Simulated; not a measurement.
The parent structure is ZnSiP₂ in the chalcopyrite structure (space group I-42d, No. 122).

```yaml
crystal:
  lattice:
    - [-2.70926, 2.70926, 5.26983]
    - [2.70926, -2.70926, 5.26983]
    - [2.70926, 2.70926, -5.26983]
  atoms:
    - { symbol: Zn, position: [0.00000, 0.00000, 0.00000] }
    - { symbol: Zn, position: [0.75000, 0.25000, 0.50000] }
    - { symbol: Si, position: [0.50000, 0.50000, 0.00000] }
    - { symbol: Si, position: [0.25000, 0.75000, 0.50000] }
    - { symbol: P, position: [0.87500, 0.85768, 0.48268] }
    - { symbol: P, position: [0.14232, 0.62500, 0.01732] }
    - { symbol: P, position: [0.37500, 0.39232, 0.51732] }
    - { symbol: P, position: [0.60768, 0.12500, 0.98268] }
```

Cartesian axes are those of the cell as printed.

Level of theory: plane-wave PAW DFT at the PBE level (unnamed code 420 eV), no spin-orbit coupling.

Strains are applied to the cell and any free atomic positions relax.

One change was made to it. Results:

| quantity | base | after |
|---|---|---|
| electron mass | 1.5 mₑ along c, 0.26 mₑ across (at Γ) | 1.5 mₑ along z, 0.26 mₑ across (at Γ) |
| shortest interatomic distance | 2.272 Å | 2.250 Å |
| band gap | 1.36 eV | 1.08 eV |
| valence-band top at Γ (three highest levels, from the VBM) | 0.00, -0.13, -0.13 eV | 0.00, -0.27, -0.27 eV |

Question: What was done to the base?
A) uniaxial strain ε_zz = −0.75 %
B) uniaxial strain ε_zz = −2.25 %
C) uniaxial strain ε_zz = −1.50 %
D) uniaxial strain ε_zz = −3.00 %

Answer: D, uniaxial strain ε_zz = −3.00 %. For comparison, the band gap in the other runs: uniaxial strain ε_zz = −1.50 % gives 1.22 eV; uniaxial strain ε_zz = −2.25 % gives 1.15 eV; uniaxial strain ε_zz = −0.75 % gives 1.29 eV.

Effective masses come from finite differences of ±0.01 Å⁻¹. Stability against distortions was not tested.
